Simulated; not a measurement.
OH on the 1x1 (100) surface of rock-salt TiN (cut with top plane N + Ti), one in a 2x2 cell, energies for each (36.1 Å²). Energies are against H2O(g) − ½ H2(g), without zero-point or thermal terms; each row is named by its start.

Host crystal: rock-salt TiN, a metal or without a clear band gap (PBE).

Computed with PBE (plane waves to 420 eV, PAW).

Model: 34-atom slab, 6.5 Å thick at the start under the adsorbate (thin: gaps and levels are the slab's own), 5x5x1 mesh, Fermi-Dirac 0.1 eV, dipole correction, 16 atoms held, the rest relaxed; each run with such symmetry as its start has; spin only in the rows that give a moment, no spin-orbit, no U, no dispersion correction.

A negative adsorption energy means that the adsorbate is more stable on the surface than in its reference. Starts that drift may end in the same place. The mirror plane kept in the top N and hollow runs holds OH midway between two Ti, so that site may be a saddle point rather than a minimum. Heights count from the host atoms within 0.3 Å of the top one.

```tsv
starting site	E_ads (eV)	height (Å)	nearest host atom (Å)	bonded to	Δ work function (eV)	lateral drift (Å)	moment (μB)
top N	-0.17	1.80	Ti 2.23	2 Ti	0.83	1.6	0.0
top Ti	-0.78	2.05	Ti 1.86	Ti	0.59	0.0	0.0
hollow N-N-Ti-Ti	-0.17	1.80	Ti 2.23	2 Ti	0.84	0.1	–
bridge N-Ti (span 2.1 Å)	-0.79	2.05	Ti 1.86	Ti	0.66	1.1	–
```
